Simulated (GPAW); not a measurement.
**A short convergence ladder for BN (P6_3mc, 4 atoms in the cell)**

```xyz
4
Lattice="1.2686 -2.1973 0.0000 1.2686 2.1973 0.0000 0.0000 0.0000 4.1989" Properties=species:S:1:pos:R:3 pbc="T T T"
B      1.2686    -0.7324     2.0995
B      1.2686     0.7324     0.0000
N      1.2686    -0.7324     3.6740
N      1.2686     0.7324     1.5746
```

Base method: PBE, real-space grid, GPAW PAW datasets PBE (gpaw-data 1.0.1) (GPAW 25.7.0).

Base settings: mode = fd; h = 0.2 Å; xc = PBE; kpts = 5 5 3; mesh shift (steps) = 0 0 0; occupations.name = fermi-dirac; occupations.width = 0.05 eV; nbands = -6; convergence.bands = -4; symmetry.symmorphic = false.

Core times come from one kind of shared machine, to one figure; runs under 30 s give none.

**The force threshold of a relaxation**

On BN (P3m1, 4 atoms in the cell): one atom moved by 0.15 angstrom.

In this ladder: convergence.density = 1e-05 e/electron; optimizer = BFGS.

The mesh stays at the base's, so the ladder's end is converged at best in this setting alone.

Only quantities that move along the ladder and can be compared are tabulated.

```csv
fmax,largest force left (eV/Å),relaxation steps,core time / last (rough)
0.1 eV/Å,0.0666,13,0.5
0.05 eV/Å,0.0318,20,0.5
0.03 eV/Å,0.0132,21,0.5
0.02 eV/Å,0.0132,21,0.7
0.01 eV/Å,0.0023,22,0.7
0.005 eV/Å,0.0023,22,0.5
0.002 eV/Å,0.0005,26,0.8
0.001 eV/Å,0.0005,26,1
```

Coarsest fmax that holds the largest force left within 0.005 eV/Å of the last step, with all finer ones: 0.01 eV/Å; the step before is off by 0.013 eV/Å.

On the base run: the starting cell has typed, rounded lattice constants, without a prior relaxation at this level. Its lattice was rescaled by up to half a per cent. A gap is left out here, as mesh or smearing make it unsure.

Left out of this page: 1 run of the series unsound by tests on forces, stress, charge or solver warnings.
